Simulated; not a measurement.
Start of a relaxation of rock-salt TaN (0 0 1) on zinc-blende GaSb (0 0 1) (film strained to the substrate, started from cuts of the bulks and a machine-learned relaxation; slabs Ga6Sb5 and N12Ta12, which can lie off the formulas), prepared with a machine-learned potential:

```yaml
crystal:
  lattice:
    - [4.39298, 0.00000, -0.00640]
    - [0.00000, 4.39298, 0.00725]
    - [-1.14434, -0.67994, 31.54859]
  atoms:
    - { symbol: Ga, position: [0.03302, 0.02075, 0.13854] }
    - { symbol: Ga, position: [0.48291, 0.54514, 0.04154] }
    - { symbol: Ga, position: [0.08201, 0.05398, 0.33508] }
    - { symbol: Ga, position: [0.55789, 0.53818, 0.23645] }
    - { symbol: Ga, position: [0.20276, 0.05292, 0.53045] }
    - { symbol: Ga, position: [0.60538, 0.56823, 0.43338] }
    - { symbol: Sb, position: [0.99967, 0.51401, 0.08787] }
    - { symbol: Sb, position: [0.07084, 0.54665, 0.28576] }
    - { symbol: Sb, position: [0.54504, 0.03012, 0.18682] }
    - { symbol: Sb, position: [0.12015, 0.55230, 0.48417] }
    - { symbol: Sb, position: [0.59464, 0.06058, 0.38487] }
    - { symbol: N, position: [0.50494, 0.20717, 0.67445] }
    - { symbol: N, position: [0.98733, 0.69447, 0.67435] }
    - { symbol: N, position: [0.97315, 0.19943, 0.61341] }
    - { symbol: N, position: [0.48319, 0.69155, 0.61221] }
    - { symbol: N, position: [0.54563, 0.21240, 0.81502] }
    - { symbol: N, position: [0.02708, 0.72443, 0.81521] }
    - { symbol: N, position: [0.01103, 0.21586, 0.75486] }
    - { symbol: N, position: [0.53184, 0.70549, 0.75465] }
    - { symbol: N, position: [0.58430, 0.23420, 0.95673] }
    - { symbol: N, position: [0.07760, 0.74333, 0.95749] }
    - { symbol: N, position: [0.05267, 0.22378, 0.89548] }
    - { symbol: N, position: [0.57124, 0.73699, 0.89539] }
    - { symbol: Ta, position: [0.01039, 0.19250, 0.68315] }
    - { symbol: Ta, position: [0.48701, 0.70964, 0.68243] }
    - { symbol: Ta, position: [0.47345, 0.19112, 0.60726] }
    - { symbol: Ta, position: [0.98052, 0.69938, 0.60801] }
    - { symbol: Ta, position: [0.05110, 0.22757, 0.82523] }
    - { symbol: Ta, position: [0.52866, 0.71319, 0.82523] }
    - { symbol: Ta, position: [0.50580, 0.20291, 0.74470] }
    - { symbol: Ta, position: [0.03072, 0.71595, 0.74477] }
    - { symbol: Ta, position: [0.08684, 0.24392, 0.96173] }
    - { symbol: Ta, position: [0.57874, 0.73680, 0.96256] }
    - { symbol: Ta, position: [0.54737, 0.23831, 0.88688] }
    - { symbol: Ta, position: [0.07095, 0.72067, 0.88732] }
```

Calculation: PBE (plane waves to 420 eV, PAW). No spin–orbit coupling; the runs are not spin-polarised. Its k-point mesh 7×7×1, Fermi–Dirac width 0.05 eV.

Held fixed: cell quantities a, b, gamma; free forces relaxed under 0.04 eV/Å.

### Question
What does it relax into, and how much energy is released?

### Answer
The energy falls by 2.192 eV, and the end has space group P1.

```yaml
crystal:
  lattice:
    - [4.39224, 0.00100, 0.08088]
    - [0.00098, 4.39166, -0.10807]
    - [-0.51971, -1.50567, 30.00749]
  atoms:
    - { symbol: Ga, position: [0.03213, 0.88411, 0.12882] }
    - { symbol: Ga, position: [0.53097, 0.70184, 0.05635] }
    - { symbol: Ga, position: [0.02967, 0.00346, 0.33711] }
    - { symbol: Ga, position: [0.52922, 0.45105, 0.23325] }
    - { symbol: Ga, position: [0.37483, 0.09093, 0.51361] }
    - { symbol: Ga, position: [0.51616, 0.55974, 0.44170] }
    - { symbol: Sb, position: [0.03105, 0.34792, 0.07371] }
    - { symbol: Sb, position: [0.02862, 0.47646, 0.28518] }
    - { symbol: Sb, position: [0.53131, 0.92295, 0.18107] }
    - { symbol: Sb, position: [0.00714, 0.58146, 0.49686] }
    - { symbol: Sb, position: [0.52825, 0.03257, 0.38927] }
    - { symbol: N, position: [0.55215, 0.19686, 0.67658] }
    - { symbol: N, position: [0.02268, 0.65881, 0.67594] }
    - { symbol: N, position: [0.03201, 0.14018, 0.59625] }
    - { symbol: N, position: [0.53865, 0.63402, 0.59597] }
    - { symbol: N, position: [0.55287, 0.23840, 0.82550] }
    - { symbol: N, position: [0.01819, 0.76999, 0.82526] }
    - { symbol: N, position: [0.01992, 0.19380, 0.74539] }
    - { symbol: N, position: [0.55164, 0.73403, 0.74526] }
    - { symbol: N, position: [0.53758, 0.32405, 0.97402] }
    - { symbol: N, position: [0.03170, 0.83258, 0.97427] }
    - { symbol: N, position: [0.01804, 0.27182, 0.89471] }
    - { symbol: N, position: [0.55100, 0.80934, 0.89402] }
    - { symbol: Ta, position: [0.05200, 0.15786, 0.67049] }
    - { symbol: Ta, position: [0.52341, 0.69159, 0.67039] }
    - { symbol: Ta, position: [0.53691, 0.13810, 0.60245] }
    - { symbol: Ta, position: [0.03777, 0.64169, 0.60122] }
    - { symbol: Ta, position: [0.05246, 0.26588, 0.81951] }
    - { symbol: Ta, position: [0.51846, 0.73621, 0.81924] }
    - { symbol: Ta, position: [0.52005, 0.23727, 0.75188] }
    - { symbol: Ta, position: [0.05138, 0.69698, 0.75170] }
    - { symbol: Ta, position: [0.03766, 0.32906, 0.96906] }
    - { symbol: Ta, position: [0.53121, 0.82588, 0.96793] }
    - { symbol: Ta, position: [0.51902, 0.31173, 0.89973] }
    - { symbol: Ta, position: [0.04976, 0.77529, 0.89973] }
```
